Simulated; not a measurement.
## Mg: response to strain

The reference is Mg in the hcp (Mg type) structure (space group P6_3/mmc, No. 194; relaxed with 0.1 eV smearing).

```xyz
2
Lattice="3.1952 0.0000 0.0000 -1.5976 2.7671 0.0000 0.0000 0.0000 5.1966" Properties=species:S:1:pos:R:3 pbc="T T T"
Mg     1.5976     0.9224     3.8974
Mg     0.0000     1.8448     1.2991
```

Cartesian axes are those of the cell as printed.

Strains are applied to the cell and any free atomic positions relax.

Level of theory: DFT with PBE, PAW potentials and a 420 eV plane-wave cutoff, no SOC.

Notes on the quantities. energy relative to the base: free energy F.

| case | energy relative to the base | shortest interatomic distance |
|---|---|---|
| base | 0 meV/atom | 3.187 Å |
| tensor shear ε_xz = +2.00 % | +2.0 meV/atom | 3.137 Å |
| tensor shear ε_xz = +1.71 % | +1.5 meV/atom | 3.144 Å |
| tensor shear ε_xz = +1.14 % | ? | ? |
| tensor shear ε_xz = +1.43 % | +1.0 meV/atom | 3.149 Å |
| tensor shear ε_xz = +0.29 % | 0.0 meV/atom | ? |
| tensor shear ε_xz = +0.57 % | +0.2 meV/atom | 3.172 Å |
| tensor shear ε_xz = +0.86 % | +0.4 meV/atom | ? |

Some entries are withheld; estimate them.


- tensor shear ε_xz = +1.14 %, energy relative to the base: +0.6 meV/atom
- tensor shear ε_xz = +1.14 %, shortest interatomic distance: 3.157 Å
- tensor shear ε_xz = +0.29 %, shortest interatomic distance: 3.179 Å
- tensor shear ε_xz = +0.86 %, shortest interatomic distance: 3.164 Å

No phonon test of stability was made.
